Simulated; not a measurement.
Starting structure for a constructed model of the (111) surface of fcc Ir, (√3x√3)R30° layer of F, one a cell, in the other hollow (bottom of the slab: a bare face, its two planes held).

```xyz
19
Lattice="4.1058 2.3705 0.0000 -4.1058 2.3705 0.0000 0.0000 0.0000 29.0000" Properties=species:S:1:pos:R:3 pbc="T T T"
Ir    -2.7372     1.5803     8.2212
Ir     0.0000     1.5803     8.2212
Ir     2.7372     1.5803     8.2212
Ir    -1.3686     0.7902    10.4561
Ir     1.3686     0.7902    10.4561
Ir     0.0000     3.1606    10.4561
Ir     0.0000     0.0000    12.6911
Ir    -1.3686     2.3705    12.6911
Ir     1.3686     2.3705    12.6911
Ir    -2.7372     1.5803    14.9260
Ir     0.0000     1.5803    14.9260
Ir     2.7372     1.5803    14.9260
Ir    -1.3686     0.7902    17.1609
Ir     1.3686     0.7902    17.1609
Ir     0.0000     3.1606    17.1609
Ir     0.0000     0.0000    19.3958
Ir    -1.3686     2.3705    19.3958
Ir     1.3686     2.3705    19.3958
F     -1.3686     0.7902    20.7788
```

Calculation: PBE (plane waves to 420 eV, PAW).

Slab: 19 atoms, 12.6 Å thick at the start; k 9x9x1, smearing 0.1 eV, dipole-corrected; 6 atoms held, the rest relaxed; symmetry of the start imposed; no spin, no spin-orbit, no U. Held atoms (counted from 1): 1, 2, 3, 4, 5, 6.

Problem. Which atoms move most when this structure relaxes, how far, and what energy is gained?

Solution. the energy falls by 0.83 eV. In PBE it lies 0.05 eV a 1x1 cell over the lowest computed structure of the same composition ((√3x√3)R30° layer of F, one a cell, on the site that continues the host's stacking). Moves over a fifth of the largest (Å, atoms counted from 1):

| atom | Δx | Δy | Δz |
|---|---|---|---|
| F19 | 0.00 | 0.00 | 0.33 |
| Ir16 | -0.01 | 0.01 | -0.07 |
| Ir17 | 0.00 | -0.01 | -0.07 |
| Ir18 | 0.01 | 0.01 | -0.07 |

Path of the relaxation:

```json
[
 {"step": "1", "E − E_final (eV)": "0.825", "largest force component (eV/Å)": "4.158"},
 {"step": "2", "E − E_final (eV)": "0.209", "largest force component (eV/Å)": "1.635"},
 {"step": "3", "E − E_final (eV)": "0.013", "largest force component (eV/Å)": "0.351"},
 {"step": "4", "E − E_final (eV)": "0.000", "largest force component (eV/Å)": "0.042"},
 {"step": "5", "E − E_final (eV)": "0.000", "largest force component (eV/Å)": "0.005"}
]
```
